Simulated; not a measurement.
Bader charge (e) of the atoms of the slab's upper half, from the top down, for a constructed model of the (100) surface of fcc Ag, a pseudomorphic layer of Sn in the host's stacking (bottom of the slab: a bare face, its two planes held).

Computed with PBE (plane waves to 420 eV, PAW).

Model: 7-atom slab, 12.5 Å thick at the start, 13x13x1 mesh, Fermi-Dirac 0.1 eV, dipole correction, 2 atoms held, the rest relaxed; start symmetry kept, larger cells not searched; no spin, no spin-orbit, no U. It is one candidate, not shown to be the stable structure of the face.

| atom | depth (Å) | Bader charge (e) |
|---|---|---|
| Sn7 | 0.00 | 0.11 |
| Ag6 | 2.35 | -0.11 |
| Ag5 | 4.44 | -0.01 |
